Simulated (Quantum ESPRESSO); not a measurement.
Output of a Quantum ESPRESSO run (abridged):

```
     Message from routine setup:
     using ibrav=0 with symmetry is DISCOURAGED, use correct ibrav instead
     G-vector sticks info
     --------------------
     sticks:   dense  smooth     PW     G-vecs:    dense   smooth      PW
     Sum         885     885    261                19933    19933    3239

     bravais-lattice index     =            0
     lattice parameter (alat)  =       5.2821  a.u.
     unit-cell volume          =     147.3714 (a.u.)^3
     number of atoms/cell      =            2
     number of atomic types    =            2
     number of electrons       =        20.00
     number of Kohn-Sham states=           14
     kinetic-energy cutoff     =     100.0000  Ry
     charge density cutoff     =     400.0000  Ry
     scf convergence threshold =      1.0E-10
     mixing beta               =       0.7000
     number of iterations used =            8  plain     mixing
     Exchange-correlation= PBE
                           (   1   4   3   4   0   0   0)

     crystal axes: (cart. coord. in units of alat)
               a(1) = (   1.000000   0.000000   0.000000 )
               a(2) = (   0.000000   1.000000   0.000000 )
               a(3) = (   0.000000   0.000000   1.000000 )

     reciprocal axes: (cart. coord. in units 2 pi/alat)
               b(1) = (  1.000000  0.000000  0.000000 )
               b(2) = (  0.000000  1.000000  0.000000 )
               b(3) = (  0.000000  0.000000  1.000000 )

     ./Al.upf
     Pseudo is Norm-conserving + core correction, Zval =  3.0
     Using radial grid of 1876 points,  6 beta functions with:

     ./Co.upf
     Pseudo is Norm-conserving + core correction, Zval = 17.0
     Using radial grid of 1388 points,  6 beta functions with:

     atomic species   valence    mass     pseudopotential
     Al                3.00    26.98150     Al( 1.00)
     Co               17.00    58.93320     Co( 1.00)

     48 Sym. Ops., with inversion, found

   Cartesian axes

     site n.     atom                  positions (alat units)
         1        Al     tau(   1) = (   0.0000000   0.0000000   0.0000000  )
         2        Co     tau(   2) = (   0.5000000   0.5000000   0.5000000  )

   Crystallographic axes

     site n.     atom                  positions (cryst. coord.)
         1        Al     tau(   1) = (  0.0000000  0.0000000  0.0000000  )
         2        Co     tau(   2) = (  0.5000000  0.5000000  0.5000000  )

     number of k points=    35  Gaussian smearing, width (Ry)=  0.0200
                       cart. coord. in units 2pi/alat
        k(    1) = (   0.0000000   0.0000000   0.0000000), wk =   0.0027435
        k(    2) = (   0.0000000   0.0000000   0.1111111), wk =   0.0164609
        k(    3) = (   0.0000000   0.0000000   0.2222222), wk =   0.0164609
   [... 32 lines left out ...]

     Dense  grid:    19933 G-vectors     FFT dimensions: (  36,  36,  36)

     Initial potential from superposition of free atoms

     starting charge      19.9973, renormalised to      20.0000

     Self-consistent Calculation

     iteration #  1     ecut=   100.00 Ry     beta= 0.70
     Davidson diagonalization with overlap

---- Real-time Memory Report at c_bands before calling an iterative solver
            64 MiB given to the printing process from OS
            37 MiB allocation reported by mallinfo(arena+hblkhd)
------------------
     ethr =  1.00E-02,  avg # of iterations =  4.1

     Threshold (ethr) on eigenvalues was too large:
     Diagonalizing with lowered threshold

     Davidson diagonalization with overlap

---- Real-time Memory Report at c_bands before calling an iterative solver
            66 MiB given to the printing process from OS
            37 MiB allocation reported by mallinfo(arena+hblkhd)
------------------
     ethr =  5.89E-04,  avg # of iterations =  1.5

     total energy              =    -310.73214109 Ry
     estimated scf accuracy    <       0.11255943 Ry

     iteration #  2     ecut=   100.00 Ry     beta= 0.70
     Davidson diagonalization with overlap

---- Real-time Memory Report at c_bands before calling an iterative solver
            72 MiB given to the printing process from OS
            44 MiB allocation reported by mallinfo(arena+hblkhd)
------------------
     ethr =  5.63E-04,  avg # of iterations =  3.3

     total energy              =    -310.66433014 Ry
     estimated scf accuracy    <       0.98818926 Ry

     iteration #  3     ecut=   100.00 Ry     beta= 0.70
     Davidson diagonalization with overlap

---- Real-time Memory Report at c_bands before calling an iterative solver
            72 MiB given to the printing process from OS
            45 MiB allocation reported by mallinfo(arena+hblkhd)
------------------
     ethr =  5.63E-04,  avg # of iterations =  2.4

     total energy              =    -310.79176007 Ry
     estimated scf accuracy    <       0.00137707 Ry

   [... 6 blocks of this kind left out ...]

     iteration # 10     ecut=   100.00 Ry     beta= 0.70
     Davidson diagonalization with overlap

---- Real-time Memory Report at c_bands before calling an iterative solver
            76 MiB given to the printing process from OS
            49 MiB allocation reported by mallinfo(arena+hblkhd)
------------------
     ethr =  3.87E-11,  avg # of iterations =  1.0

     total energy              =    -310.79222921 Ry
     estimated scf accuracy    <          5.3E-10 Ry

     iteration # 11     ecut=   100.00 Ry     beta= 0.70
     Davidson diagonalization with overlap

---- Real-time Memory Report at c_bands before calling an iterative solver
            76 MiB given to the printing process from OS
            49 MiB allocation reported by mallinfo(arena+hblkhd)
------------------
     ethr =  2.66E-12,  avg # of iterations =  2.3

     End of self-consistent calculation

          k = 0.0000 0.0000 0.0000 (  2517 PWs)   bands (ev):

   -79.1158 -42.3910 -42.3910 -42.3910   4.2455  12.4927  12.4927  14.8687
    14.8687  14.8687  21.9901  21.9901  21.9901  24.7191

     occupation numbers
     1.0000   1.0000   1.0000   1.0000   1.0000   1.0000   1.0000   1.0000
     1.0000   1.0000   0.0000   0.0000   0.0000   0.0000

          k = 0.0000 0.0000 0.1111 (  2489 PWs)   bands (ev):

   -79.1154 -42.3973 -42.3905 -42.3905   4.4893  12.4658  12.5624  14.7361
    14.7361  14.8830  20.1551  22.3275  22.3275  24.6724

     occupation numbers
     1.0000   1.0000   1.0000   1.0000   1.0000   1.0000   1.0000   1.0000
     1.0000   1.0000   0.0000   0.0000   0.0000   0.0000

   [... 33 blocks of this kind left out ...]

     the Fermi energy is    15.6861 ev

!    total energy              =    -310.79222921 Ry
     estimated scf accuracy    <          5.7E-11 Ry
     smearing contrib. (-TS)   =      -0.00183903 Ry
     internal energy E=F+TS    =    -310.79039018 Ry

     The total energy is F=E-TS. E is the sum of the following terms:
     one-electron contribution =    -178.78644795 Ry
     hartree contribution      =     102.04608107 Ry
     xc contribution           =     -58.49167636 Ry
     ewald contribution        =    -175.55834695 Ry

     convergence has been achieved in  11 iterations

     Forces acting on atoms (cartesian axes, Ry/au):

     atom    1 type  1   force =     0.00000000    0.00000000    0.00000000
     atom    2 type  2   force =     0.00000000    0.00000000    0.00000000

     Total force =     0.000000     Total SCF correction =     0.000000

          total   stress  (Ry/bohr**3)                   (kbar)     P=      123.13
   0.00083700   0.00000000   0.00000000          123.13        0.00        0.00
   0.00000000   0.00083700   0.00000000            0.00      123.13        0.00
   0.00000000   0.00000000   0.00083700            0.00        0.00      123.13

   JOB DONE.
```

Problem. Write an input that gives this output.

Solution. Other spellings and defaults could give the same log, and not every line can be read from it. The input that was run (DFT, PBE, plane waves, PseudoDojo standard norm-conserving (PBE) pseudopotentials):

```fortran
&control
    calculation = 'scf'
    outdir = './tmp/'
    pseudo_dir = './'
    verbosity = 'high'
    tprnfor = .true.
    tstress = .true.
/
&system
    ibrav = 0
    nat = 2
    ntyp = 2
    ecutwfc = 100
    occupations = 'smearing'
    smearing = 'gauss'
    degauss = 0.019992
/
&electrons
    conv_thr = 1.0d-10
/
ATOMIC_SPECIES
Al    26.9815  Al.upf
Co    58.9332  Co.upf
ATOMIC_POSITIONS angstrom
Al    0.0000000000    0.0000000000    0.0000000000
Co    1.3975765000    1.3975765000    1.3975765000
K_POINTS automatic
9 9 9  0 0 0
CELL_PARAMETERS angstrom
   2.7951530000     0.0000000000     0.0000000000
   0.0000000000     2.7951530000     0.0000000000
   0.0000000000     0.0000000000     2.7951530000
```

The starting cell comes from a database of computed structures (which also holds hypothetical and non-ambient phases and stackings), without a prior relaxation at this level. Its lattice was rescaled by a random factor within 2.5 % of one. Spin polarisation is off. With a pressure of about 12 GPa the cell is away from its equilibrium volume at this level.
